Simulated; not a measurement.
A 95-atom cell of Al vacancy + O on the N site + O on the N site in wurtzite AlN, charge 0, off equilibrium (a step of a relaxation). The numbers are results of PBE, PAW (plane waves to 420 eV), not measurements. 2×2×2 shifted k-points, spin-polarised from a moment of 1 μB. The relaxation began from the geometry relaxed at the charge before, with small random moves.

```
95
Lattice="9.391 0.000 0.000 0.000 10.844 0.000 0.000 0.000 10.036" Properties=species:S:1:pos:R:3 pbc="T T T"
Al     0.006     3.626     2.496
Al     1.587     0.906     2.498
Al     1.568     4.557     5.018
N      0.016     1.820     1.940
O     -0.015     3.876     4.327
O      1.791     0.770     4.321
N      1.573     4.519     1.896
Al    -0.006     1.806    10.018
Al    -0.014     3.583     7.539
Al     1.533     0.901     7.546
Al     1.561     4.520    10.039
N      0.000     1.796     7.184
N     -0.005     3.636     9.465
N      1.581     0.886     9.455
N      1.567     4.511     6.895
Al     0.002     7.254     4.995
Al    -0.003     9.039     2.501
Al     1.566     6.340     2.494
Al     1.584     9.955     4.999
N     -0.001     7.224     1.898
N      0.018     9.055     4.391
N      1.573     6.336     4.408
N      1.565     9.926     1.909
Al    -0.002     7.232    10.016
Al    -0.002     9.039     7.510
Al     1.560     6.330     7.514
Al     1.569     9.935    10.029
N      0.002     7.231     6.914
N      0.002     9.037     9.425
N      1.567     6.327     9.427
N      1.558     9.961     6.894
Al     3.139     1.818     5.013
Al     3.119     3.617     2.480
Al     4.705     0.904     2.505
Al     4.698     4.500     4.998
N      3.125     1.806     1.903
N      3.088     3.577     4.397
N      4.683     0.904     4.415
N      4.692     4.521     1.893
Al     3.134     1.804    10.028
Al     3.115     3.608     7.501
Al     4.692     0.909     7.508
Al     4.692     4.516    10.011
N      3.122     1.812     6.894
N      3.122     3.610     9.421
N      4.692     0.905     9.420
N      4.680     4.514     6.906
Al     3.140     7.229     5.000
Al     3.138     9.036     2.496
Al     4.698     6.322     2.485
Al     4.704     9.943     5.003
N      3.132     7.231     1.890
N      3.146     9.019     4.406
N      4.692     6.306     4.404
N      4.696     9.943     1.897
Al     3.128     7.229    10.014
Al     3.136     9.040     7.501
Al     4.693     6.323     7.506
Al     4.697     9.942    10.018
N      3.129     7.230     6.916
N      3.128     9.036     9.423
N      4.693     6.322     9.420
N      4.697     9.939     6.916
Al     6.290     1.803     5.017
Al     6.257     3.612     2.496
Al     7.830     0.892     2.545
Al     7.834     4.534     5.006
N      6.247     1.820     1.893
N      6.263     3.623     4.403
N      7.641     0.798     4.362
N      7.811     4.526     1.913
Al     6.257     1.806    10.028
Al     6.258     3.612     7.504
Al     7.835     0.898     7.531
Al     7.818     4.526    10.034
N      6.247     1.815     6.931
N      6.264     3.620     9.422
N      7.810     0.889     9.465
N      7.826     4.518     6.882
Al     6.252     7.223     5.003
Al     6.265     9.037     2.504
Al     7.822     6.332     2.495
Al     7.821     9.967     5.028
N      6.256     7.226     1.892
N      6.244     9.011     4.409
N      7.824     6.354     4.410
N      7.832     9.927     1.900
Al     6.257     7.229    10.011
Al     6.258     9.034     7.512
Al     7.826     6.320     7.500
Al     7.821     9.940    10.030
N      6.254     7.219     6.920
N      6.257     9.033     9.426
N      7.824     6.323     9.420
N      7.820     9.926     6.926
```

**Question.** Which atoms (counted from 1) feel the largest forces, and how much energy is released by the end of this relaxation?

**Answer.** 
| atom | Fx | Fy | Fz | size (eV/Å) |
|---|---|---|---|---|
| Al10 | 0.93 | -0.15 | -0.20 | 0.97 |
| Al83 | 0.12 | -0.94 | -0.08 | 0.95 |
| Al64 | -0.79 | 0.39 | 0.21 | 0.91 |
| Al66 | 0.00 | 0.23 | -0.86 | 0.89 |
| Al9 | 0.15 | 0.79 | -0.13 | 0.82 |
Relaxation lowers the energy by 0.19 eV.
